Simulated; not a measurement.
## Point defect Zr_Ta in epsilon TaN

Calculation: PBE, PAW (plane waves to 420 eV). Set-up: 72-site cell; 4×4×4 Γ-centred k-points; start: the Ta(2) site; no spin–orbit coupling; energies good to tenths of an eV; the relaxation kept the symmetry of the starting site; flagged in the runs: a host that isn't quite at rest in this cell.

Neighbours after relaxation, in Å: of the Zr atom: N 2.22, N 2.22, N 2.22, N 2.22, N 2.22, N 2.22.

Formation energies E_f are those of the neutral cell. Chemical conditions: N-richest allowed (Δμ(Ta) = -1.66 eV, Δμ(Zr) = -2.80 eV, bounded by Ta3N5 (Cmcm), rock-salt ZrN; only phases computed here count, gases as isolated molecules at 0 K); Ta-richest allowed (Δμ(Ta) = -0.41 eV, Δμ(Zr) = -1.55 eV, bounded by Ta2N (P-31m), rock-salt ZrN; only phases computed here count, gases as isolated molecules at 0 K). Reference phases: Ta: bcc Ta, Zr: hcp Zr.

| charge | moment (μB) | point group | largest move off a lattice site (Å) | E_f, N-richest allowed (eV) | E_f, Ta-richest allowed (eV) |
|---|---|---|---|---|---|
| 0 | not spin-polarised | C3h | 0.05 | -0.28 | -0.28 |

Point groups are those of the whole cell at tolerances of 0.03 and 0.1 Å ("near" where only the looser one holds); none is given for unsettled states.

Flagged in the runs: a host that isn't quite at rest in this cell.

All states together cost roughly 30 core-minutes.
